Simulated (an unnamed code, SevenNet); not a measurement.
## Lattice constant a of AlB2-type YSi2 at several levels of theory

No measured value is used here. The cell is an idealised one with every silicon site filled. Real AlB2-type yttrium silicide has silicon vacancies, so these values are not those of the real phase.

```
level (code)         value (Å)
-------------------  ---------
SevenNet-0               4.108
LDA (unnamed code)             4.032
PBE (unnamed code)             4.102
PBE-D3(BJ) (unnamed code)          ?
r²SCAN-D4 (unnamed code)       4.059
```

### Question
Some entries are withheld; supply them.

### Answer

- PBE-D3(BJ) (unnamed code), value (Å): 4.055

The crystal itself was run without spin with r²SCAN-D4; a magnetic state was not tried in these runs. SevenNet-0, LDA, PBE, PBE-D3(BJ), r²SCAN-D4: the relaxation could not lower the start's symmetry, so the cell can be a saddle point above a distorted one. Cutoffs and k meshes differ between the levels. The unnamed code's density-functional and Hartree–Fock values are scalar-relativistic unless marked +SOC, with PAW data made under PBE.

Machine-learned potentials (SevenNet-0) are trained on DFT data: a solid inside that data is no test of them.
